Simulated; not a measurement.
**A computed series for PtSe2: response to strain**

Start from PtSe₂ in the CdI2 type structure (space group P-3m1, No. 164; layered; relaxed with 0.1 eV smearing).

```yaml
crystal:
  lattice:
    - [3.73853, 0.00000, 0.00000]
    - [-1.86927, 3.23766, 0.00000]
    - [0.00000, 0.00000, 4.63504]
  atoms:
    - { symbol: Pt, position: [0.00000, 0.00000, 0.00000] }
    - { symbol: Se, position: [0.33333, 0.66667, 0.27201] }
    - { symbol: Se, position: [0.66667, 0.33333, 0.72799] }
```

Strains are applied to the cell and any free atomic positions relax.

Method: PBEsol-D3(BJ)/PAW, scalar-relativistic without spin-orbit coupling.

Notes on the quantities. pressure: mean of the normal stresses, compression positive.

```tsv
isotropic strain (%)	pressure (GPa)
-2.5	9.4
-1.5	5.2
-1	3.3
0	0.0
0.5	-1.4
1	?
1.5	-4.0
2	-5.1
2.5	-6.1
```

Problem. Fit P = P₀ − Bδ + Cδ² with δ = (1 + ε)³ − 1 to the rows shown and predict the withheld row.

Solution. Least squares on the printed values gives P₀ = 0.0 GPa, B = 104 GPa (at held cell shape), C = 325 GPa (largest residual 0.1 GPa); this predicts -2.8 GPa, and the run gives -2.8 GPa, in agreement.

Whether these cells are dynamically stable was not tested. The final runs are not spin-polarised.
